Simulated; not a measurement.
**Tetragonal perovskite PbTiO3**

Level of theory: HSE06 (PAW).

Settings: plane-wave cutoff 460 eV, 6×6×6 k mesh, Fermi–Dirac smearing 0.01 eV, no spin polarisation, scalar-relativistic PAW data made under PBE.

Cell (measured lattice):

```cif
data_O3PbTi
_chemical_formula_sum 'Ti1 Pb1 O3'
_space_group_name_H-M_alt 'P4mm'
_space_group_IT_number 99
_space_group_name_Hall 'P 4 -2'
_cell_length_a 3.90400
_cell_length_b 3.90400
_cell_length_c 4.15200
_cell_angle_alpha 90.000
_cell_angle_beta 90.000
_cell_angle_gamma 90.000
loop_
_atom_site_label
_atom_site_type_symbol
_atom_site_symmetry_multiplicity
_atom_site_Wyckoff_symbol
_atom_site_fract_x
_atom_site_fract_y
_atom_site_fract_z
_atom_site_occupancy
Ti1 Ti 1 b 0.50000 0.50000 0.53652 1
Pb1 Pb 1 a 0.00000 0.00000 0.99549 1
O1 O 1 b 0.50000 0.50000 0.11059 1
O2 O 2 c 0.00000 0.50000 0.61570 1
```

| Item | Result |
|---|---|
| band gap | 2.91 eV (on the SCF k mesh) |
| smallest direct gap on the k points sampled | 3.42 eV |
| Γ–Γ gap | 4.75 eV |

Note: cell and atoms aren't relaxed at this level (largest force component 0.43 eV/Å, pressure -1.1 GPa).

Spin–orbit coupling is not included; with these elements it can move the gap by several tenths of an eV or more.

Computing time: about 4 core-minutes (a rough figure).
